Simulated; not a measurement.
# Defect calculation: V_Sb in hexagonal Ge2Sb2Te5 (Kooi stacking)

All values below come from PBE-D3(BJ), PAW (plane waves to 420 eV). Cell and caveats: 81-site cell; 2×2×2 Γ-centred k-points; start: the Sb site; no spin–orbit coupling; the functional leaves the host a gap of only 0.11 eV (12×12×2 k-points in the 9-atom cell); energies good to tenths of an eV.

Neighbours after relaxation, in Å: of the emptied site: Te 2.86, Te 2.86, Te 2.86, Te 3.10, Te 3.10, Te 3.10.

```tsv
charge	moment (μB)	largest move off a lattice site (Å)
0†	quenched	0.18
```

† Not settled in this cell, so no level is given: charge 0: a level filled in part.

Starting moments that weren't kept: charge 0 began with 1 μB and ended with 0.0.

All states together cost around 3 core-hours (rough).
